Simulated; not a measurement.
**Hg(S,Se): Hg$_{2}$SSe**

A 16-atom cell of Hg(S,Se) started in the zinc blende structure, site fractions S 0.500, Se 0.500, short-range order -0.17 among the nearest mixed sites of the first mixed sublattice (0 is random, a negative value favours unlike neighbours), space group Ima2 at the end, an ordered arrangement that its symmetry holds.

The mixing enthalpy is taken against the end members in the zinc blende type (which need not be the stable form of HgS), relaxed in the same cell and mesh.

Computed with PBE (plane waves to 420 eV, PAW). Scalar-relativistic, without spin–orbit coupling; with elements this heavy it can move edges by tenths of an eV. Its k-point mesh 4×4×4, Fermi–Dirac width 0.01 eV.

* **volume per atom**: 28.74 Å³
* **Hg–S bonds (within 1.22 times the sum of covalent radii)**: 2.613 Å on average, from 2.592 to 2.629 (16)
* **Hg–Se bonds (within 1.22 times the sum of covalent radii)**: 2.694 Å on average, from 2.683 to 2.708 (16)
* **mixing enthalpy per site of the mixed sublattice**: 12 meV
* **departure of the mean lattice parameter from Vegard's line**: under 0.15 %, inside the noise of the relaxations
* **PBE gap over the mesh and listed points off it**: closed or nearly so

```yaml
crystal:
  lattice:
    - [0.00000, 6.12336, 6.12336]
    - [6.12545, -0.00278, 6.12614]
    - [6.12545, 6.12614, -0.00278]
  atoms:
    - { symbol: Hg, position: [0.99405, 0.99282, 0.00705] }
    - { symbol: Hg, position: [0.00374, 0.98963, 0.50288] }
    - { symbol: Hg, position: [0.99654, 0.50880, 0.99813] }
    - { symbol: Hg, position: [0.00608, 0.50705, 0.49282] }
    - { symbol: Hg, position: [0.50608, 0.99282, 0.00705] }
    - { symbol: Hg, position: [0.50374, 0.00288, 0.48963] }
    - { symbol: Hg, position: [0.49654, 0.49813, 0.00880] }
    - { symbol: Hg, position: [0.49405, 0.50705, 0.49282] }
    - { symbol: Se, position: [0.12501, 0.12612, 0.12387] }
    - { symbol: Se, position: [0.12411, 0.12589, 0.62589] }
    - { symbol: S, position: [0.12550, 0.62450, 0.12450] }
    - { symbol: S, position: [0.12498, 0.62335, 0.62669] }
    - { symbol: S, position: [0.62498, 0.12669, 0.12335] }
    - { symbol: Se, position: [0.62411, 0.12589, 0.62589] }
    - { symbol: S, position: [0.62550, 0.62450, 0.12450] }
    - { symbol: Se, position: [0.62501, 0.62387, 0.62612] }
```
